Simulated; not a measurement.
Start from ZrS2 in the CdI2 type structure (space group P-3m1, No. 164; a = 3.635 Å, c = 5.720 Å; layered, stacked along the Cartesian z axis). Axes: x lies along a and z along c of the hexagonal cell.

The values are results of PBE-D3(BJ) (PAW, no spin-orbit coupling), not measurements.

Perturbation: an isotropic linear strain of −1.50 %; the atoms relax in the strained cell.

Question: Predict the stress tensor and what it implies for the stiffness.

Answer: Stress of the strained cell less that of the base (GPa, compression positive):
```
   2.81    0.00    0.00
   0.00    2.81    0.00
   0.00    0.00    1.18
```

Then B = −ΔP/(ΔV/V₀) with ΔV/V₀ = -0.0443 gives secant stiffness values (nonlinear terms included at this strain): B (at held cell shape, above the free-shape value) ≈ 51 GPa.

As a check, the harmonic strain energy −½ V₀ Δσ:ε is 6.9 meV/atom; the computed energy rise is 6.6 meV/atom.

Stability against distortions was not tested.
